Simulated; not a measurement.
SiS₂ (Ibam, No. 72)

All values below come from PBE-D4 (PAW).

Settings: plane-wave cutoff 520 eV, 8×8×8 k mesh, Fermi–Dirac smearing 0.01 eV, scalar-relativistic PAW data made under PBE.

Cell: relaxed at this level.

```json
{
 "equilibrium_volume_per_atom": "23.68 Å³/atom",
 "bulk modulus B0": "12.9 GPa",
 "band_gap": "2.60 eV (indirect)",
 "smallest_direct_gap_on_the_k_points_sampled": "2.98 eV",
 "Γ–Γ gap": "4.00 eV",
 "pressure derivative B′ of the bulk modulus": "8.4"
}
```

Note: the bulk modulus comes from volumes at which shape and atoms were relaxed.

The computed numbers hold no vibrational or temperature effects.

Cost on a shared machine: roughly 7 core-minutes.
